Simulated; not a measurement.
KCl, response to strain

Take KCl in the rock salt structure (space group Fm-3m, No. 225; a = 6.381 Å) as the base. Axes: x, y, z lie along the cube axes.

Strains are applied to the cell and any free atomic positions relax; under biaxial strain the out-of-plane vector relaxes too.

All numbers come from PBE/PAW, no SOC.

| biaxial strain, plane normal [001], relaxed out of plane (%) | band gap (eV) |
|---|---|
| -3 | 5.20 |
| -2.5 | 5.18 |
| -2 | 5.15 |
| -1.5 | 5.13 |
| -1 | ? |
| -0.5 | 5.07 |
| 0 | 5.05 |

**Question.** Fit E_g = E₀ + Dε (ε in %) to the rows shown and predict the withheld row.

**Answer.** Least squares on the printed values gives E₀ = 5.05 eV, D = -51.4 meV per % of strain (largest residual 0.00 eV); this predicts 5.10 eV, and the run gives 5.10 eV, in agreement.

Whether these cells are dynamically stable was not tested.
